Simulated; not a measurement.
**Ge wells along [001] in random Si0.3Ge0.7, interfaces sharp: gap against width**

The numbers are results of PBE, support functions at accuracy medium on the grid of 370 eV (norm-conserving potentials), not measurements.

Cells of 3 × 3 cubic cells in the plane at the barrier's lattice parameter, one random arrangement of the alloy a row, relaxed from a classical minimum; gaps at the supercell's zone centre. The barrier's silicon share also varies somewhat about the nominal one from row to row (highest at 13 layers, lowest at 16), so the gaps don't follow the width alone. Germanium's L valleys do not fold onto the zone centre of this cell, so the full gap can be smaller. Model cells, support functions, zone centre alone; no spin polarisation, no spin-orbit coupling. All 6 runs at hand. Second arrangements and cells without a resolved gap are not counted.

| cell | layers L | Kohn-Sham gap (eV) | fit | residual |
|---|---|---|---|---|
| Si132Ge444 | 8 | 0.31 | 0.31 | 0.00 |
| Si141Ge507 | 9 | 0.26 | 0.27 | -0.01 |
| Si120Ge528 | 12 | 0.16 | 0.19 | -0.03 |
| Si161Ge559 | 13 | 0.23 | 0.17 | 0.06 |
| Si132Ge660 | 20 | 0.06 | 0.08 | -0.02 |

Least squares on these 5 rows with a + b/L gives a = -0.06779, b = 3.045; the standard error (residuals over rows less coefficients) is 0.043 eV. It is the least of the forms tried; the others: a + b/L^1.5, 0.046 eV; a + b/L^2, 0.049 eV. The chosen form's error is 44 % of the rows' own spread, so it follows them only loosely.

### Question
One run of the series is withheld: Si113Ge607, layers L 16. What does the fit predict for it, and what does the run give?

### Answer
The fit gives 0.12 eV; the run gives 0.08 eV. The fit is high by 0.04 eV, within twice its standard error.
